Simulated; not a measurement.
Checking a run of the unnamed code on LiMg6Ti (P1, 8 atoms in the cell). The aim is a self-consistent single point with DFT, PBEsol, plane waves, PAW files made with PBE.

Cell that was meant: a = 5.0263 Å, b = 6.3038 Å, c = 6.3038 Å, α = 59.62°, β = 90.00°, γ = 90.00°.

Part of the input:

Unnamed-code input:
```yaml
    - { symbol: Mg, position: [0.493006, 0.676407, 0.155015] }
    - { symbol: Mg, position: [0.500717, 0.145209, 0.678510] }
    - { symbol: Mg, position: [0.501237, 0.171881, 0.166751] }
    - { symbol: Ti, position: [0.003827, 0.826649, 0.828745] }
kpoints:
  mp_grid: { grid: [3, 3, 3] }
hamiltonian:
  xc: pbesol
  pseudopotentials: { paw: { folder: ./paw }, kind: paw }
scf:
  occupations: { method: gaussian, width: 0.05 }
output:
  forces: true
```

The program printed (abridged):

```
WARN basis.ecutwfc = 420 eV, the default
WARN dft: RAYON_NUM_THREADS=1 ignored (pool sized by the plan → 1); use --threads N
   [... lines left out ...]
PAW frozen core: Ti, regenerated for the run's functional, and the local potential with it
Initial density: superposition of atomic densities (chi_scale 0.1, normalization cell, long waves kept (reshape's long-wave potential 0.00 eV rms))
Initial wavefunctions: pseudopotential atomic-orbital guess
Eigensolver: davidson
Functional: x = pbesol(κ = 0.804, μ = 0.12345679012345678), c = pbesol(β = 0.046)
SCF iter   1: F=—  HF=-14148.656997 eV  |F-HF|=—  |Δ(HF+E_count)|=         —  Δρ=2.38e-2  dr2=2.17e0  ethr=3.10e-3  ⟨swp⟩=7.8  Hψ=2804  notcnv=0
all-band conjugate gradients solve this SCF's bands
preconditioner: auto → Resta (q_TF=auto, 2.375 Å⁻¹)
SCF iter   2: F=—  HF=-14148.246036 eV  |F-HF|=—  |Δ(HF+E_count)|=   4.11e-1  Δρ=1.46e-2  dr2=7.95e-1  ethr=2.89e-3  ⟨swp⟩=2.0  Hψ=829  notcnv=0  defer=38
   [... lines left out ...]
SCF iter   7: F=—  HF=-14147.995047 eV  |F-HF|=—  |Δ(HF+E_count)|=   9.80e-5  Δρ=3.42e-5  dr2=3.01e-6  ethr=1.01e-7  ⟨swp⟩=2.0  Hψ=1063  notcnv=0  defer=37
SCF iter   8: F=—  HF=-14147.995046 eV  |F-HF|=—  |Δ(HF+E_count)|=   9.11e-7  Δρ=1.36e-5  dr2=5.72e-7  ethr=4.02e-9  ⟨swp⟩=2.0  Hψ=1132  notcnv=0  defer=37
SCF iter   9: F=-14147.995046 eV  HF=-14147.995046 eV  |F-HF|=3.77e-8  |Δ(HF+E_count)|=   9.72e-8  Δρ=5.90e-6  dr2=5.64e-8  ethr=1.33e-10  ⟨swp⟩=9.6  Hψ=2526  notcnv=0
SCF 1 converged in 9 iterations: F = -14147.995046 eV  dr2 = 5.64e-8
Free energy (F): -14147.995046 eV
Internal energy: -14147.980407 eV  (E = F + TS)
E sigma→0 (E₀):  -14147.987726 eV
Entropy (-TS):   -0.014639 eV (-1.830 meV/atom)
Fermi energy:    5.821672 eV
--- Forces (eV/Å), atoms counted from 1 ---
  atom   1  Li    -0.00233332     0.12095331     0.10974979
  atom   2  Mg     0.05244913     0.19035054     0.03731751
  atom   3  Mg    -0.00394549    -0.42709684    -0.00091189
  atom   4  Mg    -0.08113467     0.11515513    -0.32617333
  atom   5  Mg     0.12579963     0.03480959    -0.13904955
  atom   6  Mg     0.04284349    -0.03598155    -0.06703348
  atom   7  Mg    -0.02376932    -0.01044326     0.02319889
  atom   8  Ti    -0.10990667     0.01226705     0.36287821
--- Stress (GPa, compression-positive) ---
       -1.323082      -0.047833       0.022347
       -0.047831      -1.048897       0.129041
        0.022345       0.129040      -0.964823
  P = ⅓ Tr σ = -1.1123 GPa (-11.123 kbar)
  The stress holds the Pulay correction. Without it, at fixed plane waves, as pw.x and ABINIT print it: P = -1.1184 GPa
```

Task: Is this run sound? If not, what is wrong?

Result: The run is not sound. The fault is no spin polarisation for a cell with magnetic atoms. A run without spin cannot form moments, so any exchange energy of the magnetic state is missed. To fix it, switch spin polarisation on and give starting moments. The run converged in 9 iterations without an error; against the sound input the free energy rises by 6.3 meV/atom, the pressure goes from -0.90 to -1.11 GPa, the largest force goes from 0.400 to 0.427 eV/Å and the net moment of 0.16 μB/atom is absent without spin.

The sound input it was made from differs as follows (other fixes are possible):
```diff
-    - { symbol: Ti, position: [0.003827, 0.826649, 0.828745] }
+    - { symbol: Ti, position: [0.003827, 0.826649, 0.828745], spin: 1.0 }
+magnetization:
+  spin_polarized: true
```

With that input, the run converged in 12 iterations: free energy E − TS (on the zero of these files) -14148.0452 eV; Fermi level (on the code's own zero) 5.88 eV; pressure -0.90 GPa; largest force (vector length) 0.400 eV/Å; size of the cell's spin moment 1.32 μB (DFT, PBEsol, plane waves, PAW files made with PBE).

On the sound input: the starting cell comes from a database of computed structures (which also holds hypothetical and non-ambient phases and stackings), without a prior relaxation at this level. Its atoms were displaced at random from the sites of space group no. 38. With one magnetic atom in the cell only a parallel order is possible. The unnamed code's pressure includes its estimate of the finite-basis (Pulay) stress. Without a gap this mesh is coarse (it stands for a supercell whose shortest vector is 15 Å).
